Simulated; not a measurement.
A self-consistent single point of a (101) slab of TiPt3 (cut from a parent of space group no. 221; 16 atoms in the cell) with the unnamed code.

Method: PBE, PAW files (plane waves; the unnamed code).

```
CELL_PARAMETERS angstrom
      3.86566     0.00000     0.00000
      0.00000     5.46687     0.00000
      0.00000     0.00000    25.71270
ATOMIC_POSITIONS crystal
  Ti 0.00000 0.62500 0.36509
  Ti 0.00000 0.12500 0.47302
  Ti 0.00000 0.62500 0.58094
  Ti 0.00000 0.12500 0.68887
  Pt 0.50000 0.87500 0.31113
  Pt 0.50000 0.37500 0.31113
  Pt 0.00000 0.12500 0.36509
  Pt 0.50000 0.37500 0.41905
  Pt 0.50000 0.87500 0.41905
  Pt 0.00000 0.62500 0.47302
  Pt 0.50000 0.87500 0.52698
  Pt 0.50000 0.37500 0.52698
  Pt 0.00000 0.12500 0.58094
  Pt 0.50000 0.37500 0.63491
  Pt 0.50000 0.87500 0.63491
  Pt 0.00000 0.62500 0.68887
```

Reference input (self-consistent single point, DFT, PBE, plane waves, PAW files): basis.ecutwfc = 30.9 Ry; kpoints.mp_grid.grid = 7 5 1; hamiltonian.xc = pbe; hamiltonian.pseudopotentials = {kind: paw} (the program's default PAW files); scf.occupations.method = gaussian; scf.occupations.width = 0.01 Ry. This run's input differs from it in these lines:

Unnamed-code input:
```diff
@@ -30,3 +30,3 @@
 scf:
-  occupations: { method: gaussian, width: 0.01 Ry }
+  occupations: { method: gaussian, width: 0.0018 Ry }
 output:
```

The program printed (abridged):

```
SCF iter   1: F=—  HF=-160310.919884 eV  |F-HF|=—  |Δ(HF+E_count)|=         —  Δρ=8.11e-2  dr2=6.09e1  ethr=3.10e-3  ⟨swp⟩=7.2  Hψ=7310  notcnv=0  defer=47
all-band conjugate gradients solve this SCF's bands
preconditioner: auto → LDOS
SCF iter   2: F=—  HF=-160315.876619 eV  |F-HF|=—  |Δ(HF+E_count)|=    4.96e0  Δρ=9.19e-2  dr2=6.68e1  ethr=3.10e-3  ⟨swp⟩=3.2  Hψ=4803  notcnv=0  defer=212
   [... lines left out ...]
SCF iter  17: F=—  HF=-160302.156079 eV  |F-HF|=—  |Δ(HF+E_count)|=   5.43e-8  Δρ=7.53e-6  dr2=7.61e-7  ethr=7.08e-10  ⟨swp⟩=2.0  Hψ=2214  notcnv=0  defer=239
SCF iter  18: F=—  HF=-160302.156080 eV  |F-HF|=—  |Δ(HF+E_count)|=   1.07e-7  Δρ=5.07e-6  dr2=3.84e-7  ethr=2.88e-10  ⟨swp⟩=2.0  Hψ=2186  notcnv=0  defer=239
SCF iter  19: F=—  HF=-160302.156080 eV  |F-HF|=—  |Δ(HF+E_count)|=   2.23e-8  Δρ=2.46e-6  dr2=1.02e-7  ethr=1.45e-10  ⟨swp⟩=2.0  Hψ=2213  notcnv=0  defer=239
SCF iter  20: F=-160302.156080 eV  HF=-160302.156080 eV  |F-HF|=2.64e-8  |Δ(HF+E_count)|=   2.86e-8  Δρ=1.95e-6  dr2=7.02e-8  ethr=3.79e-11  ⟨swp⟩=13.2  Hψ=8020  notcnv=0
SCF 1 converged in 20 iterations: F = -160302.156080 eV  dr2 = 7.02e-8
Free energy (F): -160302.156080 eV
Internal energy: -160302.146295 eV  (E = F + TS)
E sigma→0 (E₀):  -160302.151187 eV
Entropy (-TS):   -0.009784 eV (-0.612 meV/atom)
Fermi energy:    7.248513 eV
--- Forces (eV/Å), atoms counted from 1 ---
  atom   1  Ti    -0.00000000     0.00000000    -1.30855879
  atom   2  Ti    -0.00000000     0.00000000    -0.45544509
  atom   3  Ti     0.00000000     0.00000000     0.57917052
  atom   4  Ti    -0.00000000     0.00000000    -1.26323330
  atom   5  Pt     0.00000000    -0.83607005     0.21089325
  atom   6  Pt     0.00000000     0.83607005     0.21089325
  atom   7  Pt    -0.00000000     0.00000000    -0.19913310
  atom   8  Pt     0.00000000    -0.26532604     0.12930185
   [... lines left out ...]
  atom  16  Pt    -0.00000000     0.00000000    -0.59567232
--- Stress (GPa, compression-positive) ---
        2.218335      -0.000000       0.000000
       -0.000000       2.600908      -0.000000
        0.000000      -0.000000       1.404242
  P = ⅓ Tr σ = 2.0745 GPa (20.745 kbar)
  The stress holds the Pulay correction. Without it, at fixed plane waves, as pw.x and ABINIT print it: P = 2.0387 GPa
```

The run converged in 20 iterations. Against the reference run the free energy goes up by 4.7 meV/atom and the largest force goes from 1.366 to 1.344 eV/Å.

The starting cell comes from a database of computed structures (which also holds hypothetical and non-ambient phases and stackings), without a prior relaxation at this level. The slab is cut from that crystal, and its faces are unrelaxed. Its lattice was rescaled in the plane by a random factor within 2.5 % of one. Spin-orbit coupling is off. Spin polarisation is off. The two faces of this cut differ, and no dipole correction was used. Forces in this geometry exceed 1 eV/Å.

Cost on one core of a shared machine: roughly 90 s.
